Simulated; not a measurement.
# Carrier doping in BaTiO3

Consider BaTiO3 (space group R3m, No. 160; a = 5.635 Å, c = 6.925 Å (hexagonal axes)).

Carriers are added at fixed cell with a uniform background, and the atoms are relaxed; the Fermi–Dirac width is that of 300 K. In all the electron-doped cells and at the highest hole density, the atoms lose the polar distortion and relax to the centrosymmetric R-3m structure. The other hole-doped cells stay polar (R3m), and at the lowest hole density the atoms hardly move.

Level of theory: PBEsol, without spin-orbit coupling.

Notes on the quantities. Fermi level from band edge: Fermi level relative to the doped band's edge (positive inside the band; to 0.05 eV).

```json
[
 {"case": "undoped", "gap between the host's bands": "2.32 eV", "largest internal atomic displacement": "–", "Fermi level from band edge": "–", "gap character": "indirect, T → Γ"},
 {"case": "electrons 2.0×10^21 cm⁻³", "gap between the host's bands": "1.94 eV", "largest internal atomic displacement": "0.115 Å", "Fermi level from band edge": "+0.20 eV", "gap character": "indirect, T → Γ"},
 {"case": "electrons 3.0×10^21 cm⁻³", "gap between the host's bands": "2.01 eV", "largest internal atomic displacement": "0.119 Å", "Fermi level from band edge": "+0.25 eV", "gap character": "indirect, T → Γ"},
 {"case": "electrons 1.0×10^22 cm⁻³", "gap between the host's bands": "2.55 eV", "largest internal atomic displacement": "0.119 Å", "Fermi level from band edge": "+0.65 eV", "gap character": "indirect, T → Γ"},
 {"case": "electrons 2.0×10^22 cm⁻³", "gap between the host's bands": "…", "largest internal atomic displacement": "0.119 Å", "Fermi level from band edge": "…", "gap character": "…"},
 {"case": "holes 2.0×10^21 cm⁻³", "gap between the host's bands": "2.31 eV", "largest internal atomic displacement": "–", "Fermi level from band edge": "+0.10 eV", "gap character": "indirect, T → Γ"},
 {"case": "holes 3.0×10^21 cm⁻³", "gap between the host's bands": "2.30 eV", "largest internal atomic displacement": "0.012 Å", "Fermi level from band edge": "+0.10 eV", "gap character": "indirect, T → Γ"},
 {"case": "holes 1.0×10^22 cm⁻³", "gap between the host's bands": "2.23 eV", "largest internal atomic displacement": "0.052 Å", "Fermi level from band edge": "+0.25 eV", "gap character": "indirect, H₂ → Γ"},
 {"case": "holes 2.0×10^22 cm⁻³", "gap between the host's bands": "2.28 eV", "largest internal atomic displacement": "0.120 Å", "Fermi level from band edge": "+0.35 eV", "gap character": "indirect, T → Γ"}
]
```

Some entries are withheld; estimate them.


- electrons 2.0×10^22 cm⁻³, gap between the host's bands: 3.16 eV
- electrons 2.0×10^22 cm⁻³, Fermi level from band edge: +1.10 eV
- electrons 2.0×10^22 cm⁻³, gap character: direct at Γ

Carriers are added with a uniform compensating background; total energy and stress of such cells depend on the potential's zero and are not compared; many-body gap narrowing is missing at this level. No phonon test of stability was made. All final runs are without spin polarisation. This is not the structure that BaTiO3 has at room temperature and ambient pressure. Labels are those of the standard path for the cell's own space group. In this nearly cubic cell H₂ practically coincides with T, so a change between these two labels is no real shift of the valence band edge.
